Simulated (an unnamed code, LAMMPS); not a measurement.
Crystalline Si sphere of radius 1.2 nm in amorphous Si, 1728 atoms

Cell 32.82 × 32.82 × 32.82 Å, Si1728, 1728 atoms. Prepared with modified Tersoff potential of Kumagai et al. (Si.tersoff.mod) (LAMMPS): the sphere held while the rest melts and cools at 10 K/ps, then all annealed 20 ps at 900 K and minimised. 

All values below come from PBE, support functions at accuracy medium on the grid of 420 eV (PAW; the unnamed code).

Basis: localised support functions (accuracy medium) on a full density matrix. k-points: zone centre alone; occupations: Fermi-Dirac, 0.030 eV; spin polarisation not allowed. Spin-orbit coupling is left out.

Geometry partly relaxed: the largest remaining force component is 0.573 eV/Å.

The energy over the perfect crystal(s), per atom comes out as 0.142 eV/atom and the electronic character of the cell is no gap resolved at this smearing. The coordination (neighbours within 2.815 Å) is 0.8 % 3-fold, 95.3 % 4-fold, 4.0 % 5-fold and the Si-Si bonds, mean ± spread comes out as 2.384 ± 0.057 Å. The bond angles, mean ± spread comes out as 109.0° ± 10.6° and the pressure is -0.18 GPa. The cost of the final run comes out as about 5 core-hours (a rough figure), 16 SCF iterations, 35 GiB.
